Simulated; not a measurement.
**A computed series for Pb: response to strain**

The parent structure is Pb in the fcc (Cu type) structure (space group Fm-3m, No. 225; a = 4.9341 Å; relaxed with 0.1 eV smearing). Axes: x, y, z lie along the cube axes.

Strains are applied to the cell and any free atomic positions relax; under biaxial strain the out-of-plane vector relaxes too.

The values are results of PBEsol/PAW, scalar-relativistic without spin-orbit coupling, not measurements.

Notes on the quantities. energy relative to the base: free energy F.

```csv
"biaxial strain, plane normal [111], relaxed out of plane (%)",energy relative to the base (meV/atom)
0,0.0
0.42,0.3
0.83,?
1.25,2.1
1.67,3.7
2.08,5.6
2.5,7.9
```

Question: Fit ΔE = Aε² + Bε³ (ε in %) to the rows shown and predict the withheld row.

Answer: Least squares on the printed values gives A = 1.45 and B = -0.073 meV/atom (largest residual 0.1 meV/atom); this predicts 1.0 meV/atom, and the run gives 1.0 meV/atom, in agreement.

Stability against distortions was not tested.
